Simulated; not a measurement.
Co_Si in 4H silicon carbide (start: the Si(k) site; 256-site cell, 2×2×1 shifted sampling). Method: PBE, PAW (plane waves to 420 eV). Total energies of the localised charge states, counted from that of charge +1, and their image corrections (point charge with alignment); the host's valence-band maximum lies at 9.362 eV on the cells' energy zero and its gap is 2.22 eV.

| charge | moment (μB) | E − E(first) (eV) | correction (eV) |
|---|---|---|---|
| +1 | not spin-polarised | 0.000 | 0.130 |
| 0 | 1.0 | 10.344 | 0.000 |
| −1 | 2.0 | 20.913 | 0.102 |
| −2 | 3.0 | 31.711 | 0.439 |

Question: Derive the transition levels above the valence-band maximum and say which of them are thermodynamic.

Answer: A level is the Fermi energy at which two charges have equal formation energy: ε(q/q′) = [E(q′) + corr(q′) − E(q) − corr(q)] / (q − q′) − E_VBM.
ε(+1/0) = [(10.344 + 0.000) − (0.000 + 0.130)] / 1 − 9.362 = 0.85 eV
ε(0/−1) = [(20.913 + 0.102) − (10.344 + 0.000)] / 1 − 9.362 = 1.31 eV
ε(−1/−2) = [(31.711 + 0.439) − (20.913 + 0.102)] / 1 − 9.362 = 1.77 eV
Thermodynamic levels at least 0.1 eV inside the gap: (+1/0) at 0.85 eV; (0/−1) at 1.31 eV; (−1/−2) at 1.77 eV. They hold to tenths of an eV in this cell. Charges with a result: +1, 0, −1, −2. Others weren't obtained, and one of them could lie lower, also by skipping a charge. Flagged in the runs: a host whose relaxation on this sampling wasn't shown to rest.
